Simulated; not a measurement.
Base system: ZrS$_{2}$ in the CdI2 type structure (space group P-3m1, No. 164; a = 3.578 Å, c = 5.540 Å; layered, stacked along the Cartesian z axis). Axes: x lies along a and z along c of the hexagonal cell.

Method: Kohn–Sham DFT with the PBEsol-D3(BJ) functional, run with PAW and 420 eV plane waves, no SOC.

Before the change:

| Item | Value |
|---|---|
| Valence-band top at Γ | 0.00, -0.35, -0.35 eV |

Perturbation: the cell is stretched by 1.50 % along z with no lateral relaxation, atoms relaxed at fixed cell.

Task: Estimate the effect on the stress.

Result: The stress (xx, yy, zz, yz, xz, xy; compression positive) is (-0.15, -0.15, -0.94, 0.00, 0.00, 0.00) GPa.

Task: What does the calculation give for the energy relative to the base after the change?

Result: The energy grows by 0.9 meV/atom.

Task: Predict the new valence-band top at Γ.

Result: The valence-band top at Γ (three highest levels, from the VBM) goes from 0.00, -0.35, -0.35 eV to 0.00, -0.25, -0.25 eV.

The levels and masses belong to the bands next to the band gap. The cells carry an imposed strain or load. No phonon test of stability was made.
